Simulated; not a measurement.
Total g(r) from a molecular-dynamics run [in the run: Γ point only, which a denser mesh shifts by 0.2 GPa in pressure and 0.01 eV/Å in forces]. Level of theory: PBE (plane waves, PAW).

```
r (Å) | g(r)
     1.02 |  0.00
     1.14 |  0.00
     1.26 |  0.00
     1.38 |  0.00
     1.50 |  0.00
     1.62 |  0.00
     1.74 |  0.00
     1.86 | ############################## 4.90
     1.98 | ############### 2.44
     2.10 |  0.01
     2.22 |  0.00
     2.34 |  0.00
     2.46 |  0.00
     2.58 |  0.00
     2.70 |  0.00
     2.82 |  0.00
     2.94 |  0.06
     3.06 | ########################### 4.41
     3.18 | ######################### 4.07
     3.30 |  0.07
     3.42 |  0.01
     3.54 | ###### 0.91
     3.66 | ############################# 4.77
     3.78 | #### 0.73
     3.90 |  0.00
     4.02 |  0.00
     4.14 |  0.00
     4.26 | # 0.12
     4.38 | ######### 1.45
```

Problem. Which system gave this curve?
(A) Mo (bcc), crystal, 306 K, 4.1 GPa
(B) AlN (zinc blende; a metastable form), crystal, 285 K
(C) Si (diamond structure), crystal, 843 K
(D) Si15Sb, liquid, 1755 K

Solution. B, AlN (zinc blende; a metastable form), crystal, 285 K
